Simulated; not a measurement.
Consider a periodic stack without vacuum, polar orthorhombic HfO2 (1 0 0) on alpha cristobalite (0 0 1), 2 Al on Hf sites and one O taken out at each interface (film strained to the substrate, faces as cut): substrate slab Si8O16, film Hf8Al4O22, surface cells [[0, 1], [-1, 0]] and [[0, 1], [-1, 0]], film strained by -0.4 and +0.3 %, faces O/O and Hf/Hf as cut (like faces can put a slab off its formula). Its start:

```yaml
crystal:
  lattice:
    - [5.08305, 0.00000, 0.09104]
    - [0.00000, 5.08305, -0.18530]
    - [2.70957, 0.07024, 31.91328]
  atoms:
    - { symbol: Si, position: [0.20962, 0.15973, 0.14402] }
    - { symbol: Si, position: [0.95650, 0.67911, 0.03809] }
    - { symbol: Si, position: [0.74989, 0.20153, 0.08622] }
    - { symbol: Si, position: [0.22068, 0.67470, 0.20101] }
    - { symbol: O, position: [0.26537, 0.37959, 0.17990] }
    - { symbol: O, position: [0.45171, 0.14013, 0.10616] }
    - { symbol: O, position: [0.75240, 0.47357, 0.06044] }
    - { symbol: O, position: [0.94280, 0.23827, 0.12319] }
    - { symbol: O, position: [0.22978, 0.59773, 0.01493] }
    - { symbol: O, position: [0.16120, 0.87360, 0.16425] }
    - { symbol: O, position: [0.48962, 0.77107, 0.22012] }
    - { symbol: O, position: [0.85925, 0.96915, 0.05234] }
    - { symbol: Si, position: [0.03613, 0.23051, 0.37264] }
    - { symbol: Si, position: [0.68059, 0.76187, 0.25773] }
    - { symbol: Si, position: [0.57937, 0.27774, 0.31520] }
    - { symbol: Si, position: [0.10369, 0.75375, 0.42522] }
    - { symbol: O, position: [0.09305, 0.45129, 0.40972] }
    - { symbol: O, position: [0.28616, 0.20563, 0.33707] }
    - { symbol: O, position: [0.56213, 0.55364, 0.29205] }
    - { symbol: O, position: [0.77231, 0.31803, 0.35255] }
    - { symbol: O, position: [0.97696, 0.67549, 0.23815] }
    - { symbol: O, position: [0.98127, 0.93915, 0.39218] }
    - { symbol: O, position: [0.24928, 0.89300, 0.45988] }
    - { symbol: O, position: [0.69089, 0.04860, 0.28165] }
    - { symbol: Hf, position: [0.13349, 0.42887, 0.57943] }
    - { symbol: Hf, position: [0.56615, 0.47000, 0.64778] }
    - { symbol: Al, position: [0.70083, 0.97098, 0.57226] }
    - { symbol: Al, position: [0.23081, 0.86765, 0.51705] }
    - { symbol: O, position: [0.92156, 0.25356, 0.63084] }
    - { symbol: O, position: [0.49236, 0.25668, 0.59011] }
    - { symbol: O, position: [0.01884, 0.08313, 0.54877] }
    - { symbol: O, position: [0.54565, 0.85125, 0.53024] }
    - { symbol: O, position: [0.09258, 0.55992, 0.52415] }
    - { symbol: O, position: [0.82431, 0.73758, 0.60819] }
    - { symbol: O, position: [0.30496, 0.69933, 0.62044] }
    - { symbol: Hf, position: [0.99276, 0.49813, 0.74318] }
    - { symbol: Hf, position: [0.44514, 0.51226, 0.81446] }
    - { symbol: Hf, position: [0.50023, 0.96207, 0.73227] }
    - { symbol: Hf, position: [0.05139, 0.93290, 0.66017] }
    - { symbol: O, position: [0.81515, 0.30679, 0.79892] }
    - { symbol: O, position: [0.33198, 0.29695, 0.76152] }
    - { symbol: O, position: [0.38772, 0.15030, 0.67619] }
    - { symbol: O, position: [0.86282, 0.15978, 0.71519] }
    - { symbol: O, position: [0.27153, 0.68813, 0.70157] }
    - { symbol: O, position: [0.77787, 0.68015, 0.69161] }
    - { symbol: O, position: [0.71709, 0.76385, 0.77390] }
    - { symbol: O, position: [0.21650, 0.78225, 0.78217] }
    - { symbol: Al, position: [0.86721, 0.55166, 0.89649] }
    - { symbol: Al, position: [0.31544, 0.50757, 0.95873] }
    - { symbol: Hf, position: [0.39249, 0.94564, 0.89982] }
    - { symbol: Hf, position: [0.95662, 0.99874, 0.82836] }
    - { symbol: O, position: [0.31386, 0.17580, 0.94996] }
    - { symbol: O, position: [0.30516, 0.17600, 0.84689] }
    - { symbol: O, position: [0.79480, 0.20563, 0.88617] }
    - { symbol: O, position: [0.16112, 0.69214, 0.86009] }
    - { symbol: O, position: [0.67720, 0.73255, 0.85620] }
    - { symbol: O, position: [0.58935, 0.66884, 0.93406] }
    - { symbol: O, position: [0.08565, 0.68367, 0.93421] }
```

The start was prepared with a machine-learned potential, and the result is one local minimum, with the in-plane cell held and forces under 0.04 eV/Å; the film can end far from its bulk form.

All values below come from PBE (plane waves to 420 eV, PAW). Spin–orbit coupling is left out; the runs are not spin-polarised; PBE gaps are too small against experiment. Its k-point mesh 5×5×1, Fermi–Dirac width 0.05 eV.

Question: Predict the relaxed interface.

Answer: 
```
Item                                                                                       Result
--------------------------------------------------------------------------------  ---------------
interface area                                                                            25.9 Å²
period                                                                                    29.11 Å
gaps between the outermost planes at the two interfaces                           1.40 and 0.83 Å
Al–O contacts across the interfaces within 1.22 times the sum of covalent radii    3, mean 1.86 Å
O–Si contacts across the interfaces within 1.22 times the sum of covalent radii    2, mean 1.68 Å
Al–Si contacts across the interfaces within 1.22 times the sum of covalent radii   1, mean 2.53 Å
```
